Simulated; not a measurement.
```
CELL_PARAMETERS angstrom
     11.84596     0.00000     0.00000
     -5.92298    10.25890     0.00000
      0.00000     0.00000    27.97000
ATOMIC_POSITIONS crystal
  Se 0.17954 0.05099 0.32008
  Se 0.25627 0.35891 0.31997
  Se 0.33333 0.66667 0.32016
  Se 0.41025 0.97449 0.31999
  Se 0.48719 0.28221 0.32008
  Se 0.56425 0.58975 0.31999
  Se 0.64109 0.89736 0.31997
  Se 0.71779 0.20497 0.32008
  Se 0.79503 0.51281 0.32008
  Se 0.87146 0.82046 0.32008
  Se 0.94901 0.12854 0.32008
  Se 0.02551 0.43575 0.31999
  Se 0.10264 0.74373 0.31997
  W  0.12866 0.17953 0.38026
  W  0.20459 0.48659 0.38027
  W  0.28200 0.79541 0.38027
  W  0.35921 0.10261 0.38033
  W  0.43567 0.41057 0.38021
  W  0.51341 0.71800 0.38027
  W  0.58943 0.02510 0.38021
  W  0.66667 0.33333 0.38030
  W  0.74340 0.64079 0.38033
  W  0.82047 0.94913 0.38026
  W  0.89739 0.25660 0.38033
  W  0.97490 0.56433 0.38021
  W  0.05087 0.87134 0.38026
  Se 0.17937 0.05038 0.44033
  Se 0.25630 0.35879 0.44062
  Se 0.33333 0.66667 0.43985
  Se 0.41066 0.97465 0.44067
  Se 0.48709 0.28299 0.44032
  Se 0.56399 0.58934 0.44067
  Se 0.64121 0.89750 0.44062
  Se 0.71701 0.20410 0.44032
  Se 0.79590 0.51291 0.44032
  Se 0.87101 0.82063 0.44033
  Se 0.94962 0.12899 0.44033
  Se 0.02535 0.43601 0.44067
  Se 0.10250 0.74370 0.44062
  Se 0.94962 0.82063 0.55967
  Se 0.02535 0.58934 0.55933
  Se 0.25630 0.89750 0.55938
  Se 0.87101 0.05038 0.55967
  Se 0.10250 0.35879 0.55938
  Se 0.33333 0.66667 0.56015
  Se 0.56399 0.97465 0.55933
  Se 0.17937 0.12899 0.55967
  Se 0.41066 0.43601 0.55933
  Se 0.64121 0.74370 0.55938
  Se 0.48709 0.20410 0.55968
  Se 0.71701 0.51291 0.55968
  Se 0.79590 0.28299 0.55968
  W  0.89739 0.64079 0.61967
  W  0.97490 0.41057 0.61979
  W  0.20459 0.71800 0.61973
  W  0.82047 0.87134 0.61974
  W  0.05087 0.17953 0.61974
  W  0.28200 0.48659 0.61973
  W  0.51341 0.79541 0.61973
  W  0.12866 0.94913 0.61974
  W  0.35921 0.25660 0.61967
  W  0.58943 0.56433 0.61979
  W  0.43567 0.02510 0.61979
  W  0.66667 0.33333 0.61970
  W  0.74340 0.10261 0.61967
  Se 0.94901 0.82046 0.67992
  Se 0.02551 0.58975 0.68001
  Se 0.25627 0.89736 0.68003
  Se 0.87146 0.05099 0.67992
  Se 0.10264 0.35891 0.68003
  Se 0.33333 0.66667 0.67984
  Se 0.56425 0.97449 0.68001
  Se 0.17954 0.12854 0.67992
  Se 0.41025 0.43575 0.68001
  Se 0.64109 0.74373 0.68003
  Se 0.48719 0.20497 0.67992
  Se 0.71779 0.51281 0.67992
  Se 0.79503 0.28221 0.67992
```

These are PBE+D3(BJ) (plane waves to 420 eV, PAW) values and carry that method's errors. Scalar-relativistic, without spin–orbit coupling; with elements this heavy it can move edges by tenths of an eV. Its k-point mesh 3×3×1, Fermi–Dirac width 0.01 eV. A dipole correction is on.

Question: Name the layers and their stacking, and give its binding and gap.

Answer: 2 layers of WSe2, twisted by 32.2° from the antiparallel setting (WSe2 trigonal-prismatic (1H)).
```
Item                                                                              Value
---------------------------------------------------------------------  ----------------
step of the vacuum level across the stack (top less bottom)                     0.00 eV
interaction energy of the frozen layers                                    -29.2 meV/Å²
interaction energy without the D3 term at this geometry                     +6.1 meV/Å²
PBE gap over the mesh and listed points off it                                  1.56 eV
valence and conduction edges under the vacuum level of the lower face  5.06 and 3.49 eV
```
